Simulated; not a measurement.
# Mo with two functionals, strain tensor (xx, yy, zz, yz, xz, xy) = (+0.34, −0.62, +0.03, −1.55, −0.30, +0.49) %

Start from Mo in the bcc (W type) structure (space group Im-3m, No. 229; a = 3.1611 Å; relaxed with 0.1 eV smearing). Axes: x, y, z lie along the cube axes.

(Cell as relaxed with PBE.)

Levels (PAW): PBE (420 eV, no spin-orbit coupling); r2SCAN (500 eV, no spin-orbit coupling).

Each level relaxes its own structure.

| base | PBE | r2SCAN |
|---|---|---|
| volume per atom | 15.79 Å³ | 15.64 Å³ |
| lattice parameter a | 3.161 Å | 3.151 Å |
| band gap | zero | zero |

It is then changed as follows: strain tensor (xx, yy, zz, yz, xz, xy) = (+0.34, −0.62, +0.03, −1.55, −0.30, +0.49) %; the atoms relax in the strained cell.

```tsv
quantity	PBE	r2SCAN
energy relative to the base (free energy F)	+6.1 meV/atom	[?]
shortest interatomic distance	2.704 Å	[?]
pressure (mean of the normal stresses, compression positive)	0.9 GPa	[?]
band gap	zero	[?]
```

Task: What does r2SCAN give?

Result: 
- energy relative to the base (free energy F), r2SCAN: +6.4 meV/atom
- shortest interatomic distance, r2SCAN: 2.695 Å
- pressure (mean of the normal stresses, compression positive), r2SCAN: 0.9 GPa
- band gap, r2SCAN: zero

PBE's energy relative to the base lies 0.3 meV/atom below r2SCAN's; PBE's shortest interatomic distance lies 0.009 Å above r2SCAN's (0.3 %); the two agree on the pressure and band gap. Neither level is exact; r2SCAN is the comparison here, not a measurement.

Whether these cells are dynamically stable was not tested. All final runs are without spin polarisation.
